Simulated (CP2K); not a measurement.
CP2K run on CsI (P4mm, 2 atoms in the cell): self-consistent single point

Method: PBEsol, GPW, DZVP-MOLOPT-SR-GTH basis, GTH-PBE potentials (GTH_POTENTIALS) in CP2K 2026.2.

Input:

```
&GLOBAL
  PROJECT bulk
  RUN_TYPE ENERGY_FORCE
  PRINT_LEVEL MEDIUM
&END GLOBAL
&FORCE_EVAL
  METHOD Quickstep
  STRESS_TENSOR ANALYTICAL
  &DFT
    BASIS_SET_FILE_NAME BASIS_MOLOPT
    POTENTIAL_FILE_NAME GTH_POTENTIALS
    &QS
      METHOD GPW
      EPS_DEFAULT 1E-10
    &END QS
    &MGRID
      CUTOFF 500
      REL_CUTOFF 50
      NGRIDS 5
    &END MGRID
    &SCF
      SCF_GUESS ATOMIC
      EPS_SCF 1E-6
      MAX_SCF 100
      ADDED_MOS 4
      &DIAGONALIZATION
        ALGORITHM STANDARD
      &END DIAGONALIZATION
      &MIXING
        METHOD BROYDEN_MIXING
        ALPHA 0.2
        NBUFFER 12
        BETA 1
      &END MIXING
      &SMEAR ON
        METHOD FERMI_DIRAC
        ELECTRONIC_TEMPERATURE [K] 116.05
      &END SMEAR
    &END SCF
    &KPOINTS
      SCHEME MONKHORST-PACK 3 3 3
    &END KPOINTS
    &XC
      &XC_FUNCTIONAL
        &PBE
          PARAMETRIZATION PBESOL
        &END PBE
      &END XC_FUNCTIONAL
    &END XC
    &PRINT
      &MO
        EIGENVALUES T
        OCCUPATION_NUMBERS T
        NDIGITS 8
        FILENAME mo
        &EACH
          QS_SCF 0
        &END EACH
        ADD_LAST NUMERIC
      &END MO
      &MULLIKEN ON
      &END MULLIKEN
    &END PRINT
  &END DFT
  &SUBSYS
    &CELL
      A 4.55629000 0.00000000 0.00000000
      B 0.00000000 4.55629000 0.00000000
      C 0.00000000 0.00000000 4.55629000
      PERIODIC XYZ
    &END CELL
    &COORD
      Cs       0.00000000     0.00000000     0.05000073
      I        2.27814500     2.27814500     2.27814500
    &END COORD
    &KIND Cs
      BASIS_SET DZVP-MOLOPT-SR-GTH
      POTENTIAL GTH-PBE-q9
    &END KIND
    &KIND I
      BASIS_SET DZVP-MOLOPT-SR-GTH
      POTENTIAL GTH-PBE-q7
    &END KIND
  &END SUBSYS
  &PRINT
    &FORCES ON
    &END FORCES
    &STRESS_TENSOR ON
    &END STRESS_TENSOR
  &END PRINT
&END FORCE_EVAL
```

Log, with long lists cut:

```
 GLOBAL| Method name                                                        CP2K
 GLOBAL| Project name                                                       bulk
 GLOBAL| Run type                                                   ENERGY_FORCE

 CELL| Volume [angstrom^3]:                                            94.587571
 CELL| Vector a [angstrom]:       4.556     0.000     0.000   |a| =     4.556290
 CELL| Vector b [angstrom]:       0.000     4.556     0.000   |b| =     4.556290
 CELL| Vector c [angstrom]:       0.000     0.000     4.556   |c| =     4.556290
 CELL| Angle (b,c), alpha [degree]:                                    90.000000
 CELL| Angle (a,c), beta  [degree]:                                    90.000000
 CELL| Angle (a,b), gamma [degree]:                                    90.000000
 CELL| Numerically orthorhombic:                                             YES
 CELL| Periodicity                                                           XYZ

 DFT| Spin restricted Kohn-Sham (RKS) calculation                            RKS
 DFT| Multiplicity                                                             1
 DFT| Number of spin states                                                    1
 DFT| Charge                                                                   0
 DFT| XC density smoothing                                                  NONE
 DFT| XC derivatives                                                          PW

 QS| Method:                                                                 GPW
 QS| Density plane wave grid type                        NON-SPHERICAL FULLSPACE
 QS| Number of grid levels:                                                    5
 QS| Density cutoff [a.u.]:                                                250.0
 QS| Multi grid cutoff [a.u.]: 1) grid level                               250.0
   [... lines left out ...]
 BRILLOUIN| Wavefunction type                                            COMPLEX
 BRILLOUIN| List of Kpoints [2 Pi/Bohr]                                       14
 BRILLOUIN| Number           Weight            X              Y              Z
 BRILLOUIN|     1           0.07407       -0.33333       -0.33333       -0.33333
 BRILLOUIN|     2           0.07407       -0.33333       -0.33333        0.00000
 BRILLOUIN|     3           0.07407       -0.33333       -0.33333        0.33333
   [... 11 lines left out ...]
 *******************************************************************************

 Extrapolation method: initial_guess

 Re-scaling the density matrix to get the right number of electrons
                  # Electrons              Trace(P)               Scaling factor
                           16                16.000                        1.000

 Number of electrons:                                                         16
 Number of occupied orbitals:                                                  8
 Number of molecular orbitals:                                                12

 Number of orbital functions:                                                 27
 Number of independent orbital functions:                                     27
 SCF WAVEFUNCTION OPTIMIZATION

  Step     Update method      Time    Convergence         Total energy    Change
     1 NoMix/Diag. 0.20E+00      -     2.05067229       -31.7039759410 -3.17E+01
     2 Broy./Diag. 0.20E+00      -     0.02055192       -31.6449113858  5.91E-02
     3 Broy./Diag. 0.20E+00      -     0.13873591       -31.6102787708  3.46E-02
     4 Broy./Diag. 0.20E+00      -     0.00981693       -31.6544072425 -4.41E-02
     5 Broy./Diag. 0.20E+00      -     0.00954163       -31.6505233176  3.88E-03
     6 Broy./Diag. 0.20E+00      -     0.00186810       -31.6440380956  6.49E-03
     7 Broy./Diag. 0.20E+00      -     0.00147833       -31.6409203066  3.12E-03
   [... 2 lines left out ...]
    10 Broy./Diag. 0.20E+00      -     0.00001960       -31.6389441027  1.66E-04
    11 Broy./Diag. 0.20E+00      -     0.00004423       -31.6389575461 -1.34E-05
    12 Broy./Diag. 0.20E+00      -     0.00000216       -31.6389587190 -1.17E-06
    13 Broy./Diag. 0.20E+00      -     0.00000459       -31.6389560127  2.71E-06
    14 Broy./Diag. 0.20E+00      -     0.00000017       -31.6389539125  2.10E-06
  *** SCF run converged in    14 steps ***

  Electronic density on regular grids:        -16.0000000000       -0.0000000000
  Core density on regular grids:               15.9999999972       -0.0000000028
  Total charge density on r-space grids:       -0.0000000028
  Total charge density g-space grids:          -0.0000000028

  Overlap energy of the core charge distribution:               0.00000000000000
  Self energy of the core charge distribution:                -66.99751304629606
  Core Hamiltonian energy:                                     13.15283468408718
  Hartree energy:                                              27.62003931937775
  Exchange-correlation energy:                                 -5.41431486963843
  Electronic entropic energy:                                  -0.00000000000000
  Fermi energy:                                                 0.10995920271483

  Total energy:                                               -31.63895391246956
  Total energy (extrapolated to T->0):                        -31.63895391246956

                     Mulliken Population Analysis

 #  Atom  Element  Kind  Atomic population                           Net charge
       1     Cs       1          8.362103                              0.637897
       2     I        2          7.637897                             -0.637897
 # Total charge                             16.000000                  0.000000

 ENERGY| Total FORCE_EVAL ( QS ) energy [hartree]            -31.638952114818920

 FORCES| Atomic forces [hartree/bohr]
 FORCES|   Atom     x               y               z               |f|
 FORCES|      1  4.22530186E-12  4.22683404E-12 -7.43902835E-04   7.43902835E-04
 FORCES|      2  1.05827146E-11  1.05820795E-11  7.43754453E-04   7.43754453E-04
 FORCES| Sum     1.48080165E-11  1.48089136E-11 -1.48382481E-07
 FORCES| Total atomic force                                       1.48382483E-07

 STRESS| Analytical stress tensor [bar]
 STRESS|                        x                   y                   z
 STRESS|      x        5.44750501569E+02   1.01181997378E-05   8.22492771804E-06
 STRESS|      y        1.01181997378E-05   5.44750501575E+02   8.22502140626E-06
 STRESS|      z        8.22492771804E-06   8.22502140626E-06   5.08060514094E+02
 STRESS| 1/3 Trace                                             5.32520505746E+02
```

The run converged in 14 iterations.

The starting cell has typed, rounded lattice constants, without a prior relaxation at this level. Its lattice was rescaled by up to half a per cent. One atom was moved a little off its site on purpose. Values carry the incompleteness of an atom-centred basis. The potentials were made for another functional than the one used.
